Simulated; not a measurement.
Start from MgS in the rock salt structure (space group Fm-3m, No. 225).

```xyz
2
Lattice="0.0000 2.6148 2.6148 2.6148 0.0000 2.6148 2.6148 2.6148 0.0000" Properties=species:S:1:pos:R:3 pbc="T T T"
Mg     0.0000     0.0000     0.0000
S      2.6148     2.6148     2.6148
```

Cartesian axes are those of the cell as printed.

Computed with Kohn–Sham DFT with the PBE functional, run with PAW and 420 eV plane waves, spin-orbit coupling left out.

Strains are applied to the cell and any free atomic positions relax.

One change was made to it. Results:

```csv
quantity,base,after
energy relative to the base (free energy F),0 meV/atom,+0.4 meV/atom
band gap,2.76 eV,2.70 eV
smallest direct gap,3.60 eV,3.55 eV
"valence-band top at Γ (three highest levels, from the VBM)","0.00, 0.00, 0.00 eV","0.00, -0.05, -0.10 eV"
```

Problem. Which of these changes matches the shifts?
A) tensor shear ε_xy = +1.14 %
B) tensor shear ε_xy = +1.71 %
C) tensor shear ε_xy = +0.57 %

Solution. C, tensor shear ε_xy = +0.57 %. For comparison, the band gap in the other runs: tensor shear ε_xy = +1.71 % gives 2.56 eV; tensor shear ε_xy = +1.14 % gives 2.63 eV.

No phonon test of stability was made.
